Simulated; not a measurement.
Base system: PbF$_{2}$ in the fluorite structure (space group Fm-3m, No. 225; a = 5.8986 Å).

Levels (PAW): PBEsol (420 eV, no spin-orbit coupling); PBEsol+SOC (420 eV, spin-orbit coupling included).

The geometry is relaxed with PBEsol.

| Property | Value |
|---|---|
| PBEsol lowest conduction level above the VBM at special points | X 4.31 eV; L 4.93 eV; U 5.23 eV; K 5.23 eV |
| PBEsol smallest direct gap | 4.46 eV |
| PBEsol gap character | indirect, W → X |

With PBEsol+SOC at the same geometry, the lowest conduction level above the VBM at special points changes from X 4.31 eV; L 4.93 eV; U 5.23 eV; K 5.23 eV to X 3.93 eV; L 4.55 eV; U 4.68 eV; K 4.68 eV; the smallest direct gap decreases by 0.38 eV (4.46 eV → 4.08 eV); the gap character stays indirect, W → X.

Single points use the geometry relaxed with PBEsol. The spin-orbit shifts are approximate. Spin-orbit coupling, missing from the scalar runs, can matter with Pb. Stability against distortions was not tested.
